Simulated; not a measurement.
Input:

```
ZnCu2SnS4
1.0
   -2.69971     2.69971     5.39853
    2.69971    -2.69971     5.39853
    2.69971     2.69971    -5.39853
Cu Zn Sn S
2 1 1 4
Direct
  0.00000   0.00000   0.00000
  0.75000   0.25000   0.50000
  0.25000   0.75000   0.50000
  0.50000   0.50000   0.00000
  0.63743   0.62940   0.52627
  0.10313   0.11116   0.47373
  0.37060   0.89687   0.00803
  0.88884   0.36257   0.99197
```

No spin polarisation.

The values are results of PBE, no spin-orbit coupling, not measurements. Γ-centred 9×9×9 mesh, Fermi–Dirac width 0.05 eV.

**Question.** What is the computed band gap?

**Answer.** 0.15 eV.

**Question.** What is the computed space group?

**Answer.** I-4 (No. 82).

The cells carry an imposed strain or load. Whether these cells are dynamically stable was not tested. All final runs are without spin polarisation. The cell was made from ZnCu2SnS4 (space group I-4, No. 82) by this change: isotropic strain −1.26 %. A zero or small gap of ZnCu2SnS4 can be the functional's error rather than a property of the material.
